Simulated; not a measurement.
Base system: KF in the rock salt structure (space group Fm-3m, No. 225; a = 5.421 Å). Axes: x, y, z lie along the cube axes.

The values are results of PBE, PAW, 420 eV (spin-orbit coupling left out), not measurements.

Strains are applied to the cell and any free atomic positions relax; under biaxial strain the out-of-plane vector relaxes too.

One change was made to it. Results:

| quantity | base | after |
|---|---|---|
| volume per atom | 19.91 Å³ | 20.10 Å³ |
| valence-band top at Γ (three highest levels, from the VBM) | 0.00, 0.00, 0.00 eV | 0.00, -0.01, -0.01 eV |
| electron mass | 0.55 mₑ (at Γ) | 0.55 mₑ (at Γ) |
| energy relative to the base (free energy F) | 0 meV/atom | +0.4 meV/atom |

### Question
What was done to the base?
A) biaxial strain +0.83 %, plane normal [111], relaxed out of plane
B) biaxial strain +2.50 %, plane normal [111], relaxed out of plane
C) biaxial strain +2.08 %, plane normal [111], relaxed out of plane

### Answer
A, biaxial strain +0.83 %, plane normal [111], relaxed out of plane. For comparison, the valence-band top at Γ in the other runs: biaxial strain +2.08 %, plane normal [111], relaxed out of plane gives 0.00, -0.04, -0.04 eV; biaxial strain +2.50 %, plane normal [111], relaxed out of plane gives 0.00, -0.04, -0.04 eV.

The levels and masses belong to the bands next to the band gap. Effective masses come from finite differences of ±0.01 Å⁻¹. Stability against distortions was not tested.
